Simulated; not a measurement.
## CrI3 under a change: I → F

Take CrI3 in the BiI3 type structure (space group R-3, No. 148; a = 6.892 Å, c = 19.898 Å (hexagonal axes); ferromagnetic; layered, stacked along the Cartesian z axis) as the base.

It is then changed as follows: every I is replaced by F; the structure is relaxed again.

Level of theory: r2SCAN+rVV10 (PAW; 500 eV plane waves; spin-orbit coupling left out). Settings: 8×8×8 k-points, 0.05 eV Fermi–Dirac smearing, for the changed cell.

The volume per atom decreases by 21.744 Å³, from 34.11 Å³ to 12.36 Å³ and the density decreases by 1.61 g/cm³, from 5.27 g/cm³ to 3.66 g/cm³. The lattice parameter a falls by 3.398 bohr, from 13.024 bohr to 9.626 bohr and the c/a ratio decreases by 0.295 (2.887 → 2.592). The space group stays R-3 (No. 148) and the shortest interatomic distance falls by 1.535 bohr (5.155 bohr → 3.620 bohr). The band gap grows by 1.86 eV to 3.18 eV (an upper bound: an edge found on the path is not a true extremum; the changed cell) and the magnetic state remains ferromagnetic. The largest site moment falls by 0.66 μB to 2.41 μB.

With I present, leaving out spin-orbit coupling can change the band edges. Whether these cells are dynamically stable was not tested. As relaxed here, CrF3 is a hypothetical phase, not in the database extracts checked. No Hubbard U is applied and both compounds were started with parallel Cr moments and stayed ferromagnetic; an antiferromagnetic order could lie lower in energy and would change the gap.
